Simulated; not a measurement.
Here is the system:

End structure of the (011) surface of C54 TiSi2 in its 1x1 cell (cut with top plane 2 Si, bottom plane 2 Si), outermost plane spacing 0.97 Å in the ideal cut:

```
CELL_PARAMETERS angstrom
      4.80702     0.00000     0.00000
      0.00000     5.95145     0.00000
      0.00000     0.00000    27.00000
ATOMIC_POSITIONS crystal
  Si 0.51521 0.64851 0.30203
  Si 0.73479 0.14851 0.30203
  Ti 0.00386 0.51379 0.33452
  Ti 0.24614 0.01379 0.33452
  Si 0.75065 0.85818 0.36934
  Si 0.49935 0.35818 0.36934
  Si 0.00002 0.19432 0.40823
  Si 0.24998 0.69432 0.40823
  Ti 0.50037 0.03471 0.44478
  Ti 0.74963 0.53471 0.44478
  Si 0.24922 0.37525 0.48126
  Si 0.00078 0.87525 0.48126
  Si 0.50078 0.71125 0.51874
  Si 0.74922 0.21125 0.51874
  Ti 0.00037 0.55179 0.55522
  Ti 0.24963 0.05179 0.55522
  Si 0.74998 0.89218 0.59177
  Si 0.50002 0.39218 0.59177
  Si 0.99935 0.22832 0.63066
  Si 0.25065 0.72832 0.63066
  Ti 0.50386 0.07271 0.66548
  Ti 0.74614 0.57271 0.66548
  Si 0.23479 0.43798 0.69797
  Si 0.01521 0.93798 0.69797
```

Slab: 24 atoms, Si16Ti8, 10.9 Å thick at the start; k 8x7x1, smearing 0.1 eV, dipole-corrected; single point; on the structure that PBE left under its start's symmetry; no spin, no spin-orbit, no U.

**Question.** Give the work function of the top face at the level the program with r2SCAN, at the PBE geometry.

**Answer.** 4.93 eV

**Question.** Estimate the surface energy (mean of both faces) that r2SCAN, at the PBE geometry returns for this input.

**Answer.** 2.01 J/m²
